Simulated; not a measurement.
A run: ZrO2 with a change (x(Hf) = 0.333, 9 atoms, I4/mmm); the program, r2SCAN, PAW, cutoff 500 eV, no SOC.

Input:

Input:
```yaml
crystal:
  lattice:
    - [-1.7956490716, 1.7956490716, 7.618700381]
    - [1.7956490716, -1.7956490716, 7.618700381]
    - [1.7956490716, 1.7956490716, -7.618700381]
  atoms:
    - { symbol: Zr, position: [0.8335498154, 0.8335498154, 0] }
    - { symbol: Zr, position: [0.1664501846, 0.1664501846, 0] }
    - { symbol: Hf, position: [0.5, 0.5, 0] }
    - { symbol: O, position: [0.75, 0.25, 0.5] }
    - { symbol: O, position: [0.0827177937, 0.5827177937, 0.5] }
    - { symbol: O, position: [0.4172822063, 0.9172822063, 0.5] }
    - { symbol: O, position: [0.5827177937, 0.0827177937, 0.5] }
    - { symbol: O, position: [0.9172822063, 0.4172822063, 0.5] }
    - { symbol: O, position: [0.25, 0.75, 0.5] }
basis: { ecutwfc: 500, ecutrho_ratio: 4, xc_grid: 4, fft_grid_basis: typed }
kpoints: { mp_grid: { grid: [13, 13, 13] } }
hamiltonian:
  xc: r2scan
  dispersion: none
  pseudopotentials: { kind: paw }
scf: { occupations: { method: fermi_dirac, width: 0.05 }, convergence: { dr2_threshold: 0.0000000009 } }
output: { forces: true, stress: true }
checkpoint: { write: state.ck, write_every: 1000 }
```

Output (explanatory and most iteration lines left out):

```
Pseudopotential: Zr, paw, valence charge 12
Pseudopotential: Hf, paw, valence charge 26
Pseudopotential: O, paw, valence charge 6
Crystal: 9 atoms, lattice volume = 98.262 Å³
Basis set: ecut = 500 eV, 2527 PW (Γ), exchange–correlation on 240×240×240 points (64 copies of the dense FFT grid, shifted against one another)
Bands: 52, of which v1, the nominal top of the filled ones, is band 43 counted from 1 (42 counted from 0)
Symmetry: 16 space group operations
Space group: I4/mmm (ITA 139), of the structure as read, at distance tolerance 4.6e-5 Å
k-points: 196 of 2197
Functional: x = r2scan, c = r2scan; τ floored in thin density (d = 2e-4 eV/Å³)
SCF iter   1: F=—  HF=-27552.109207 eV  |F-HF|=—  |Δ(HF+E_count)|=         —  Δρ=1.46e-2  dr2=2.45e-1  dr2_τ=6.14e-1  ethr=1.77e-3  ⟨swp⟩=6.1  Hψ=34318  notcnv=0
SCF iter   2: F=—  HF=-27552.306700 eV  |F-HF|=—  |Δ(HF+E_count)|=   1.97e-1  Δρ=6.28e-3  dr2=2.58e-2  dr2_τ=7.25e-3  ethr=2.85e-4  ⟨swp⟩=2.0  Hψ=18999  notcnv=0  defer=584
SCF 1 converged in 10 iterations: F = -27552.305249 eV  dr2 = 1.76e-10
SCF converged after 10 iterations
Free energy (F): -27552.305249 eV
Internal energy: -27552.305249 eV  (E = F + TS)
E sigma→0 (E₀):  -27552.305249 eV
Fermi energy:    15.160617 eV
--- Forces (eV/Å), atoms counted from 1 ---
  atom   1  Zr     0.00000000    -0.00000000    -0.00018066
  atom   2  Zr     0.00000000    -0.00000000     0.00018066
  atom   3  Hf     0.00000000     0.00000000     0.00000000
  atom   4  O      0.00000000    -0.00000000     0.00000000
  atom   5  O      0.00000000    -0.00000000    -0.00005215
  atom   6  O      0.00000000     0.00000000     0.00005215
  atom   7  O     -0.00000000     0.00000000    -0.00005215
  atom   8  O      0.00000000     0.00000000     0.00005215
  atom   9  O      0.00000000    -0.00000000     0.00000000
--- Stress (GPa, compression-positive) ---
        0.003207      -0.000000      -0.000000
       -0.000000       0.003207       0.000000
       -0.000000       0.000000       0.002474
  P = ⅓ Tr σ = 0.0030 GPa (0.030 kbar)
```

Each cell is one ordered arrangement of few atoms, which overstates ordering effects compared with a random alloy. With Hf present, leaving out spin-orbit coupling can change the band edges. Stability against distortions was not tested. The cell was made from ZrO2 by this change: x(Hf) = 0.333, 9 atoms, I4/mmm.
